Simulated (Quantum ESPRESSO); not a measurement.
Input and output of a self-consistent single point for AgBiI4 (Imma, 12 atoms in the cell) (Quantum ESPRESSO)

Method: LDA (PW92), PseudoDojo standard norm-conserving (LDA) pseudopotentials (plane waves; Quantum ESPRESSO).

Input:

```fortran
&control
   calculation = 'scf'
   prefix = 'scf'
   outdir = './tmp/'
   pseudo_dir = './'
   tprnfor = .true.
   tstress = .true.
/
&system
   ibrav = 0
   nat = 12
   ntyp = 3
   ecutwfc = 90
   occupations = 'smearing'
   smearing = 'fd'
   degauss = 0.000734986
/
&electrons
   conv_thr = 1.0e-11
   mixing_beta = 0.3
/
ATOMIC_SPECIES
Ag   107.8682  Ag.upf
Bi   208.9804  Bi.upf
I    126.9045  I.upf
ATOMIC_POSITIONS crystal
Ag    0.5000000000    0.0000000000    0.0000000000
Ag    0.5000000000    0.5000000000    0.5000000000
Bi    0.0000000000    0.0000000000    0.0000000000
Bi    0.5000000000    0.0000000000    0.5000000000
I     0.7242000000    0.2408200000    0.4833800000
I     0.2758000000    0.7591800000    0.5166200000
I     0.2574400000    0.2408200000    0.0166200000
I     0.7425600000    0.7591800000    0.9833800000
I     0.2452400000    0.2455100000    0.5002700000
I     0.7547600000    0.7544900000    0.4997300000
I     0.2452400000    0.7449700000    0.9997300000
I     0.7547600000    0.2550300000    0.0002700000
K_POINTS automatic
3 3 3  0 0 0
CELL_PARAMETERS angstrom
  -4.3257880000     4.3864590000     6.3245340000
   4.3257880000    -4.3864590000     6.3245340000
   4.3257880000     4.3864590000    -6.3245340000
```

The program printed (abridged):

```
     Message from routine setup:
     using ibrav=0 with symmetry is DISCOURAGED, use correct ibrav instead
     G-vector sticks info
     --------------------
     sticks:   dense  smooth     PW     G-vecs:    dense   smooth      PW
     Sum        7983    7983   2113               373631   373631   51237

     bravais-lattice index     =            0
     lattice parameter (alat)  =      16.6846  a.u.
     unit-cell volume          =    3239.3989 (a.u.)^3
     number of atoms/cell      =           12
     number of atomic types    =            3
     number of electrons       =       124.00
     number of Kohn-Sham states=           74
     kinetic-energy cutoff     =      90.0000  Ry
     charge density cutoff     =     360.0000  Ry
     scf convergence threshold =      1.0E-11
     mixing beta               =       0.3000
     number of iterations used =            8  plain     mixing
     Exchange-correlation= SLA  PW   NOGX NOGC
                           (   1   4   0   0   0   0   0)

     crystal axes: (cart. coord. in units of alat)
               a(1) = (  -0.489946   0.496818   0.716327 )
               a(2) = (   0.489946  -0.496818   0.716327 )
               a(3) = (   0.489946   0.496818  -0.716327 )

     reciprocal axes: (cart. coord. in units 2 pi/alat)
               b(1) = (  0.000000  1.006405  0.698005 )
               b(2) = (  1.020520  0.000000  0.698005 )
               b(3) = (  1.020520  1.006405  0.000000 )

     ./Ag.upf
     Pseudo is Norm-conserving + core correction, Zval = 19.0
     Using radial grid of 1484 points,  6 beta functions with:

     ./Bi.upf
     Pseudo is Norm-conserving + core correction, Zval = 15.0
     Using radial grid of 1456 points,  8 beta functions with:

     ./I.upf
     Pseudo is Norm-conserving + core correction, Zval =  7.0
     Using radial grid of 1174 points,  8 beta functions with:

     atomic species   valence    mass     pseudopotential
   [... lines left out ...]
         9        I      tau(   9) = (   0.2452376   0.2484089  -0.0068194  )
        10        I      tau(  10) = (   0.2447085   0.2484089   0.7231469  )
        11        I      tau(  11) = (   0.7346545   0.2484089  -0.0068194  )
        12        I      tau(  12) = (  -0.2447085   0.2484089   0.7231469  )

     number of k points=     8  Fermi-Dirac smearing, width (Ry)=  0.0007
                       cart. coord. in units 2pi/alat
        k(    1) = (   0.0000000   0.0000000   0.0000000), wk =   0.0740741
        k(    2) = (   0.3401735   0.3354684   0.0000000), wk =   0.2962963
        k(    3) = (   0.3401735   0.0000000   0.2326683), wk =   0.2962963
        k(    4) = (   0.6803470   0.3354684   0.2326683), wk =   0.5925926
        k(    5) = (  -0.0000000  -0.3354684   0.2326683), wk =   0.2962963
        k(    6) = (  -0.0000000  -0.0000000   0.4653366), wk =   0.1481481
        k(    7) = (  -0.0000000   0.6709368  -0.0000000), wk =   0.1481481
        k(    8) = (  -0.6803470  -0.0000000  -0.0000000), wk =   0.1481481

     Dense  grid:   373631 G-vectors     FFT dimensions: ( 108, 108, 108)

     Initial potential from superposition of free atoms

     starting charge     123.9975, renormalised to     124.0000
     Self-consistent Calculation

     iteration #  1     ecut=    90.00 Ry     beta= 0.30
     Davidson diagonalization with overlap
     ethr =  1.00E-02,  avg # of iterations =  4.5

     Threshold (ethr) on eigenvalues was too large:
     Diagonalizing with lowered threshold

     Davidson diagonalization with overlap
     ethr =  2.34E-04,  avg # of iterations =  7.2

     total energy              =   -1155.10575987 Ry
     estimated scf accuracy    <       0.27925623 Ry

     iteration #  2     ecut=    90.00 Ry     beta= 0.30
     Davidson diagonalization with overlap
     ethr =  2.25E-04,  avg # of iterations =  2.1

     total energy              =   -1155.14152618 Ry
     estimated scf accuracy    <       0.03319484 Ry

     iteration #  3     ecut=    90.00 Ry     beta= 0.30
     Davidson diagonalization with overlap
     ethr =  2.68E-05,  avg # of iterations = 11.8

     total energy              =   -1155.14118118 Ry
     estimated scf accuracy    <       0.00914890 Ry

   [... 9 blocks of this kind left out ...]

     iteration # 13     ecut=    90.00 Ry     beta= 0.30
     Davidson diagonalization with overlap
     ethr =  1.11E-13,  avg # of iterations =  2.4

     total energy              =   -1155.14192856 Ry
     estimated scf accuracy    <          3.5E-11 Ry

     iteration # 14     ecut=    90.00 Ry     beta= 0.30
     Davidson diagonalization with overlap
     ethr =  1.00E-13,  avg # of iterations =  1.0
     End of self-consistent calculation

          k = 0.0000 0.0000 0.0000 ( 46693 PWs)   bands (ev):

   -85.7380 -85.7380 -49.3396 -49.3396 -49.3176 -49.3172 -49.3114 -49.3114
   -19.0099 -18.9978 -18.9913 -18.9814 -18.9522 -18.9449 -18.9412 -18.9408
   -18.9397 -18.9363  -9.3405  -8.3363  -8.3058  -8.0703  -8.0501  -7.7761
    -7.7695  -7.7471  -6.4584  -5.8722  -0.3001  -0.2243   0.0404   0.3070
     0.3450   0.8216   1.0588   1.0643   1.0796   1.1061   1.1128   1.2395
     1.3031   1.3748   1.5258   1.5688   1.6995   1.7761   2.0393   2.0591
     2.1704   2.2352   2.2717   2.5701   2.6840   2.9312   3.0725   3.0996
     3.1696   3.2834   3.7693   3.7933   4.2654   4.3024   5.4344   5.9964
     6.0473   6.3182   6.3848   6.6797   6.7539   6.9033   8.7802   9.0438
     9.0936   9.2367

          k = 0.3402 0.3355 0.0000 ( 46705 PWs)   bands (ev):

   -85.7380 -85.7380 -49.3396 -49.3396 -49.3175 -49.3173 -49.3114 -49.3114
   -19.0068 -19.0008 -18.9885 -18.9836 -18.9506 -18.9470 -18.9411 -18.9409
   -18.9389 -18.9372  -9.1594  -8.7230  -8.2911  -8.1673  -7.8383  -7.8113
    -7.7798  -7.7181  -6.2550  -5.9499   0.0065   0.0632   0.2104   0.4473
     0.5896   0.6667   0.6844   0.8094   0.9280   0.9675   1.0958   1.1509
     1.3474   1.3839   1.4193   1.5422   1.5986   1.7633   2.0536   2.0693
     2.2237   2.2717   2.4412   2.6018   2.6078   2.7419   2.7461   3.0242
     3.0587   3.2489   3.4333   3.4433   4.0161   4.0211   6.0533   6.1083
     6.4015   6.5687   6.6174   6.6546   7.6123   7.7397   9.3721   9.5527
     9.7798   9.7890

   [... 6 blocks of this kind left out ...]

     the Fermi energy is     4.9185 ev

!    total energy              =   -1155.14192856 Ry
     estimated scf accuracy    <          1.4E-12 Ry
     smearing contrib. (-TS)   =      -0.00000000 Ry
     internal energy E=F+TS    =   -1155.14192856 Ry

     The total energy is F=E-TS. E is the sum of the following terms:
     one-electron contribution =    -821.72086957 Ry
     hartree contribution      =     450.64513127 Ry
     xc contribution           =    -240.06299771 Ry
     ewald contribution        =    -544.00319254 Ry

     convergence has been achieved in  14 iterations

     Forces acting on atoms (cartesian axes, Ry/au):

     atom    1 type  1   force =     0.00000000    0.00000000    0.00000000
     atom    2 type  1   force =     0.00000000   -0.00000000    0.00000000
     atom    3 type  2   force =     0.00000000    0.00000000    0.00000000
     atom    4 type  2   force =     0.00000000    0.00000000    0.00000000
     atom    5 type  3   force =     0.00000000   -0.00857882    0.00106548
     atom    6 type  3   force =     0.00000000    0.00857882   -0.00106548
     atom    7 type  3   force =     0.00000000    0.00857882    0.00106548
     atom    8 type  3   force =     0.00000000   -0.00857882   -0.00106548
     atom    9 type  3   force =     0.00203752    0.00000000    0.00240056
     atom   10 type  3   force =    -0.00203752    0.00000000   -0.00240056
     atom   11 type  3   force =    -0.00203752    0.00000000    0.00240056
     atom   12 type  3   force =     0.00203752   -0.00000000   -0.00240056

     Total force =     0.018401     Total SCF correction =     0.000002

          total   stress  (Ry/bohr**3)                   (kbar)     P=      -15.68
  -0.00011234  -0.00000000  -0.00000000          -16.53       -0.00       -0.00
   0.00000000  -0.00011151  -0.00000000            0.00      -16.40       -0.00
  -0.00000000  -0.00000000  -0.00009594           -0.00       -0.00      -14.11

   JOB DONE.
```

The run converged in 14 iterations.

The starting cell comes from a database of computed structures (which also holds hypothetical and non-ambient phases and stackings), without a prior relaxation at this level. Its lattice was rescaled by a random factor within 2.5 % of one.

Cost on one core of a shared machine: roughly 30 min.
